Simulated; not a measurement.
**A self-consistent single point of HgF (I4/mmm, 4 atoms in the cell) with the unnamed code**

Method of the run: PBEsol, PAW files made with PBE (plane waves; the unnamed code).

Input:

Unnamed-code input:
```yaml
crystal:
  lattice:
    - [-1.798740, 1.798740, 5.429968]
    - [1.798740, -1.798740, 5.429968]
    - [1.798740, 1.798740, -5.429968]
  atoms:
    - { symbol: Hg, position: [0.884520, 0.884520, 0.000000] }
    - { symbol: Hg, position: [0.115480, 0.115480, 0.000000] }
    - { symbol: F, position: [0.688150, 0.688150, 0.000000] }
    - { symbol: F, position: [0.311850, 0.311850, 0.000000] }
kpoints:
  mp_grid:
    grid: [9, 9, 9]
hamiltonian:
  xc: pbesol
  pseudopotentials:
    paw: { folder: ./paw }
    kind: paw
scf:
  occupations:
    method: fixed
output:
  forces: true
  eigenvalues: true
  stress: true
```

Output (repeated stretches shortened):

```
WARN basis.ecutwfc = 420 eV, the default
basis.fft_grid_basis auto: the FFT boxes are laid along the combinations [[1, 0, 1], [0, 1, 1], [0, 0, 1]] of the cell's own vectors, 3.597, 3.597 and 5.996 Å …
Pseudopotentials: kind: paw
Pseudopotential: Hg, paw, valence charge 20
Pseudopotential: F, paw, valence charge 7
Crystal: 4 atoms, lattice volume = 70.274 Å³
Basis set: ecut = 420 eV, 1367 PW (Γ), FFT grids on a1+a3, a2+a3, a3, exchange–correlation on 50×50×90 points (8 copies of the dense FFT grid, shifted against one another)
Bands: 33, of which v1, the nominal top of the filled ones, is band 27 counted from 1 (26 counted from 0)
Symmetry: 16 space group operations
Space group: I4/mmm (ITA 139), of the structure as read, at distance tolerance 4.1e-5 Å
k-points: 75 of 729
PAW frozen core: Hg, regenerated for the run's functional, and the local potential with it
PAW frozen core: F, regenerated for the run's functional, and the local potential with it
Initial density: superposition of atomic densities (chi_scale 0.1, normalization cell, long waves kept (reshape's long-wave potential 0.75 eV rms))
Initial wavefunctions: pseudopotential atomic-orbital guess
Eigensolver: davidson
Functional: x = pbesol(κ = 0.804, μ = 0.12345679012345678), c = pbesol(β = 0.046)
SCF iter   1: F=—  HF=-28952.443099 eV  |F-HF|=—  |Δ(HF+E_count)|=         —  Δρ=2.85e-1  dr2=6.76e1  ethr=3.10e-3  ⟨swp⟩=4.8  Hψ=9237  notcnv=0  defer=291
all-band conjugate gradients solve this SCF's bands
WARN: iter 1: σ=0 fill of 27 bands saw a band overlap (occupied 11.7715 eV > unoccupied 11.4177 eV) — on an unconverged iterate often a transient of an (band_overlap_at_count)
preconditioner: auto → Resta (q_TF=auto, 2.611 Å⁻¹)
SCF iter   2: F=—  HF=-28941.996075 eV  |F-HF|=—  |Δ(HF+E_count)|=    1.04e1  Δρ=1.43e-1  dr2=7.91e0  ethr=3.10e-3  ⟨swp⟩=4.0  Hψ=6840  notcnv=0  defer=271
SCF iter   3: F=—  HF=-28940.167286 eV  |F-HF|=—  |Δ(HF+E_count)|=    1.83e0  Δρ=3.51e-2  dr2=9.39e-1  ethr=3.10e-3  ⟨swp⟩=2.0  Hψ=4816  notcnv=0  defer=135
SCF iter   4: F=—  HF=-28939.988147 eV  |F-HF|=—  |Δ(HF+E_count)|=   1.79e-1  Δρ=1.26e-2  dr2=1.62e-1  ethr=1.74e-3  ⟨swp⟩=2.0  Hψ=4670  notcnv=0  defer=282
SCF iter   5: F=—  HF=-28939.947711 eV  |F-HF|=—  |Δ(HF+E_count)|=   4.04e-2  Δρ=2.22e-3  dr2=5.20e-3  ethr=3.00e-4  ⟨swp⟩=2.6  Hψ=3068  notcnv=0  defer=297
SCF iter   6: F=—  HF=-28939.948014 eV  |F-HF|=—  |Δ(HF+E_count)|=   3.03e-4  Δρ=1.06e-3  dr2=9.14e-4  ethr=9.64e-6  ⟨swp⟩=2.0  Hψ=4637  notcnv=0  defer=299
SCF iter   7: F=—  HF=-28939.948030 eV  |F-HF|=—  |Δ(HF+E_count)|=   1.62e-5  Δρ=1.79e-4  dr2=2.23e-5  ethr=1.69e-6  ⟨swp⟩=2.1  Hψ=3652  notcnv=0  defer=300
SCF iter   8: F=—  HF=-28939.948011 eV  |F-HF|=—  |Δ(HF+E_count)|=   1.98e-5  Δρ=6.23e-5  dr2=4.62e-6  ethr=4.14e-8  ⟨swp⟩=2.0  Hψ=4225  notcnv=0  defer=129
SCF iter   9: F=—  HF=-28939.948012 eV  |F-HF|=—  |Δ(HF+E_count)|=   1.77e-6  Δρ=2.06e-5  dr2=3.10e-7  ethr=8.56e-9  ⟨swp⟩=2.0  Hψ=3643  notcnv=0  defer=159
SCF iter  10: F=-28939.948013 eV  HF=-28939.948013 eV  |F-HF|=4.72e-8  |Δ(HF+E_count)|=   4.41e-7  Δρ=4.60e-6  dr2=1.87e-8  ethr=1.85e-10  ⟨swp⟩=11.1  Hψ=12138  notcnv=0
SCF 1 converged in 10 iterations: F = -28939.948013 eV  dr2 = 1.87e-8
SCF converged after 10 iterations
Free energy (F): -28939.948013 eV
Harris-Foulkes:  -28939.948013 eV  (|F-HF|=4.72e-8)
Internal energy: -28939.948013 eV  (E = F + TS)
E sigma→0 (E₀):  -28939.948013 eV
Fermi energy:    8.548990 eV
--- Per-component energies (eV) ---
  E_band       = -941.872130
  E_kinetic    = 1543.971294
  E_local      = -6732.985401  (includes V_loc(G=0)·N_el)
  E_nonlocal   = 349.977148
  E_hartree    = 2824.297917
  E_xc         = -567.588990
  E_vxc        = -691.156594  (∫ρ·V_xc dr)
  E_paw        = -20022.328357  (= ΣΔE_a)
  E_vpaw       = -1060.277365  (= ΣTr[D̂ρ^β])
  E_aug_tail   = 0.002558  (compensation charges beyond the density's cutoff)
  E_ewald      = -6336.036487
  E_core_change = 0.742305  (= ΣΔE_core)
  E_smearing   = -0.000000  (= −TS)
  E_closure    = 0.000000  (closes the sum)
  Σ components = -28939.948013   (vs F -28939.948013, Δ=0.00e0)
--- Forces (eV/Å), atoms counted from 1 ---
  atom   1  Hg     0.00000000     0.00000000    -0.02461336
  atom   2  Hg     0.00000000     0.00000000     0.02461336
  atom   3  F     -0.00000000     0.00000000    -0.05581430
  atom   4  F      0.00000000     0.00000000     0.05581430
  max |Σ_I F_I| component: 2.78e-17 eV/Å
--- Stress (GPa, compression-positive) ---
        1.827719       0.000000       0.000000
        0.000000       1.827719       0.000000
        0.000000       0.000000       3.234449
  P = ⅓ Tr σ = 2.2966 GPa (22.966 kbar)
  The stress holds the Pulay correction. Without it, at fixed plane waves, as pw.x and ABINIT print it: P = 2.0408 GPa
--- Band table (eV; the first three rows and the last of 75) ---
  k-point 0: bands = ["-104.2584", "-104.2476", "-52.7880", "-52.5843", "-52.5289", "-52.5289", "-52.5109", "-52.5109", "-13.1663", "-12.6942", "1.6119", "3.4767", "3.4767", "3.5920", "3.6783", "3.6783", "3.7823", "3.9942", "4.2224", "4.4673", [...]
  k-point 1: bands = ["-104.2584", "-104.2476", "-52.7879", "-52.5843", "-52.5294", "-52.5293", "-52.5113", "-52.5112", "-13.1300", "-12.7114", "1.6451", "3.3672", "3.4290", "3.4790", "3.6047", "3.6802", "3.9737", "3.9779", "4.0169", "4.4890", [...]
  k-point 2: bands = ["-104.2584", "-104.2476", "-52.7875", "-52.5844", "-52.5305", "-52.5303", "-52.5123", "-52.5120", "-13.0398", "-12.7577", "1.7149", "3.0014", "3.2560", "3.3625", "3.6874", "3.7679", "3.8059", "3.8767", "4.2099", "4.5620", [...]
  k-point 74: bands = ["-104.2584", "-104.2476", "-52.7866", "-52.5857", "-52.5297", "-52.5293", "-52.5109", "-52.5105", "-13.1354", "-12.7098", "1.8423", "2.8614", "2.9056", "2.9382", "3.5196", "3.9129", "4.1130", "4.1875", "4.3023", "4.6945", [...]
```

The run converged in 10 iterations.

The starting cell comes from a database of computed structures (which also holds hypothetical and non-ambient phases and stackings), without a prior relaxation at this level. Its lattice was rescaled by a random factor within 2.5 % of one. Spin-orbit coupling is off. The unnamed code's pressure includes its estimate of the finite-basis (Pulay) stress.
